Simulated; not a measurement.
We look at the formation energy of the neutral V_C in TaC (rock salt, Fm-3m). Reaction: 8 TaC (rock salt) → cell A + C (graphite).

Cell A: a supercell of 16 sites of TaC (rock salt, Fm-3m) with one empty C site amid 6 Ta; spin state with PBE: run without spin, k-point mesh 6×6×6.
```
CELL_PARAMETERS angstrom
      6.28581     0.00000     0.00000
      3.14290     5.44367     0.00000
      3.14290     1.81456     5.13234
ATOMIC_POSITIONS crystal
  Ta 0.00000 0.00000 0.00000
  Ta 0.99827 0.99827 0.50173
  C  0.25000 0.25000 0.75000
  Ta 0.99827 0.50173 0.99827
  C  0.25000 0.75000 0.25000
  Ta 0.99827 0.50173 0.50173
  C  0.25000 0.75000 0.75000
  Ta 0.50173 0.99827 0.99827
  C  0.75000 0.25000 0.25000
  Ta 0.50173 0.99827 0.50173
  C  0.75000 0.25000 0.75000
  Ta 0.50173 0.50173 0.99827
  C  0.75000 0.75000 0.25000
  Ta 0.50000 0.50000 0.50000
  C  0.75000 0.75000 0.75000
```

Reference: C (graphite, P6₃/mmc), 4 atoms in the cell, k-point mesh 18×18×6 on the run's own vectors. Conventional cell: a = b = 2.4650 Å, c = 6.7419 Å, α = β = 90.00°, γ = 120.00°.

Reference: TaC (rock salt, Fm-3m), 16 atoms in the cell, a perfect crystal on lattice vectors that match the other cells', k-point mesh 6×6×6 on the run's own vectors.

Plane-wave PAW calculations with the program, its default PAW set, cutoff 420 eV, 500 eV for r2SCAN. The structures are at rest with PBE+D3(BJ), within the held lattices; other levels are single points on them. Neutral cells; Fermi-Dirac smearing of at most 0.05 eV in the solids, energies taken to zero width. The lattices are those relaxed with PBE+D3(BJ), so at other levels the solids can be strained, which adds to the spread. A dispersion term (D3(BJ), or D4 for r2SCAN) was computed beside these levels and is taken off wherever the name lacks it. Nuclei at rest; no vibrational terms. No structure search was made; lower ones may exist. The runs are scalar-relativistic, without spin-orbit coupling. No correction for cell size. The cell is small for its defects, so this is an ordered compound on the host's lattice rather than an isolated defect. The value holds for the reservoirs listed; other chemical potentials shift it. Cell A has symmetry Fm-3m and got no random move, so less symmetric positions, which may lie lower, weren't tried.

### Question
What is the computed value (r2SCAN)?

### Answer
0.80 eV, for 8 TaC (rock salt) → cell A + C (graphite).

### Question
How does the value move with the functional?

### Answer
```csv
Functional,value (eV),less r2SCAN
PBE,0.56,-0.24
PBE+D3(BJ),0.84,0.04
```

The levels span 0.28 eV, from PBE (0.56) to PBE+D3(BJ) (0.84).
